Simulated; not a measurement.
Starting structure for a constructed model of the (111)A surface of zinc-blende ZnSe, Zn-terminated, 2x2 Se adatom at H3 (bottom of the slab: 2 H on 4 bottom sites).

```xyz
35
Lattice="8.1098 0.0000 0.0000 -4.0549 7.0233 0.0000 0.0000 0.0000 29.5000" Properties=species:S:1:pos:R:3 pbc="T T T"
Se     0.0000     0.0000     9.6886
Se     4.0549     0.0000     9.6886
Se    -2.0275     3.5117     9.6886
Se     2.0275     3.5117     9.6886
Zn     2.0275     1.1706    10.5164
Zn     6.0824     1.1706    10.5164
Zn     0.0000     4.6822    10.5164
Zn     4.0549     4.6822    10.5164
Se     2.0275     1.1706    12.9995
Se     6.0824     1.1706    12.9995
Se     0.0000     4.6822    12.9995
Se     4.0549     4.6822    12.9995
Zn     0.0000     2.3411    13.8272
Zn     4.0549     2.3411    13.8272
Zn    -2.0275     5.8528    13.8272
Zn     2.0275     5.8528    13.8272
Se     0.0000     2.3411    16.3103
Se     4.0549     2.3411    16.3103
Se    -2.0275     5.8528    16.3103
Se     2.0275     5.8528    16.3103
Zn     0.0000     0.0000    17.1380
Zn     4.0549     0.0000    17.1380
Zn    -2.0275     3.5117    17.1380
Zn     2.0275     3.5117    17.1380
Se     0.0000     0.0000    19.6211
Se     4.0549     0.0000    19.6211
Se    -2.0275     3.5117    19.6211
Se     2.0275     3.5117    19.6211
Zn     2.0275     1.1706    20.4488
Zn     6.0824     1.1706    20.4488
Zn     0.0000     4.6822    20.4488
Zn     4.0549     4.6822    20.4488
H      0.0000     0.0000     8.1186
H      2.0275     3.5117     8.1186
Se     0.0000     2.3411    21.3814
```

Calculation: PBE (plane waves to 420 eV, PAW).

Slab: 35 atoms, 13.3 Å thick at the start with caps and adatoms (thin: gaps and levels are the slab's own); k 3x3x1, smearing 0.025 eV, dipole-corrected; 8 atoms held, the rest relaxed; start symmetry kept, larger cells not searched; no spin, no spin-orbit, no U. Held atoms (counted from 1): 9, 10, 11, 12, 13, 14, 15, 16.

Q: Which atoms move most when this structure relaxes, how far, and what energy is gained?

A: the energy falls by 3.41 eV. In PBE it is, or lies within 0.01 eV a 1x1 cell of, the lowest of the 3 structures of its composition computed so far; subsurface sites and larger cells were not tried. Moves over a fifth of the largest (Å, atoms counted from 1):

| atom | Δx | Δy | Δz |
|---|---|---|---|
| Se35 | 0.00 | 0.00 | 0.82 |
| Zn32 | 0.00 | 0.00 | -0.75 |
| Se26 | 0.00 | 0.00 | 0.54 |
| Zn22 | 0.00 | 0.00 | 0.39 |
| Zn29 | -0.25 | 0.15 | 0.21 |
| Zn30 | 0.25 | 0.15 | 0.21 |
| Zn31 | 0.00 | -0.29 | 0.21 |
| H33 | 0.06 | -0.04 | 0.34 |
| H34 | 0.06 | -0.03 | 0.34 |
| Zn6 | -0.23 | 0.13 | 0.00 |
| Zn7 | -0.23 | 0.13 | 0.00 |
| Se1 | -0.02 | 0.01 | 0.24 |
| Se4 | -0.02 | 0.01 | 0.24 |
| Se2 | 0.02 | -0.01 | -0.23 |
| Se3 | 0.02 | -0.01 | -0.22 |
| Zn5 | 0.19 | -0.11 | 0.01 |
| Zn8 | 0.18 | -0.10 | -0.01 |

Path of the relaxation:

| step | E − E_final (eV) |
|---|---|
| 1 | 3.410 |
| 2 | 2.061 |
| 4 | 0.507 |
| 5 | 0.113 |
| 6 | 0.011 |
| 7 | 0.006 |
| 9 | 0.000 |
| 10 | 0.000 |
